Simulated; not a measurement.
Base system: Ni in the hcp (Mg type) structure (space group P6_3/mmc, No. 194; a = 2.454 Å, c = 4.044 Å; ferromagnetic; relaxed with 0.1 eV smearing). Axes: x lies along a and z along c of the hexagonal cell.

Computed with r2SCAN/PAW, no spin-orbit coupling.

Base values:

The magnetic state comes out as ferromagnetic.

Now apply this change: uniaxial strain ε_zz = +5.62 %, all other strain components held at zero; the atoms relax in the strained cell.

Q: Predict the new stress.

A: The stress (xx, yy, zz, yz, xz, xy; compression positive) amounts to (-5.7, -5.7, -17.1, 0.0, 0.0, 0.0) GPa.

Q: What does the calculation give for the magnetic state after the change?

A: The magnetic state is still ferromagnetic.

The magnetic state is the one reached from the starting moments; the real material's order can differ, and small cells can't hold many antiferromagnetic ones. Stability against distortions was not tested. This is not the structure that Ni has at room temperature and ambient pressure.
